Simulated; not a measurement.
Consider TiB2 (space group P6/mmm, No. 191; a = 3.032 Å, c = 3.224 Å; relaxed with 0.1 eV smearing). Axes: x lies along a and z along c of the hexagonal cell.

Method: plane-wave PAW DFT at the PBE level (unnamed code 420 eV), scalar-relativistic without spin-orbit coupling.

Base values:

```
Quantity                         Value
-----------------------------  -------
Shortest interatomic distance  1.751 Å
```

The change: uniaxial strain ε_xx = −1.50 %, all other strain components held at zero; the atoms relax in the strained cell.

How does this affect the shortest interatomic distance?

The shortest interatomic distance drops by 0.018 Å, from 1.751 Å to 1.733 Å.

Estimate the effect on the stress.

The stress (xx, yy, zz, yz, xz, xy; compression positive) comes out as (10.2, 1.1, 1.6, 0.0, 0.0, 0.0) GPa.

Estimate the effect on the energy relative to the base.

The energy goes up by 4.0 meV/atom.

Whether these cells are dynamically stable was not tested. The final runs are not spin-polarised.
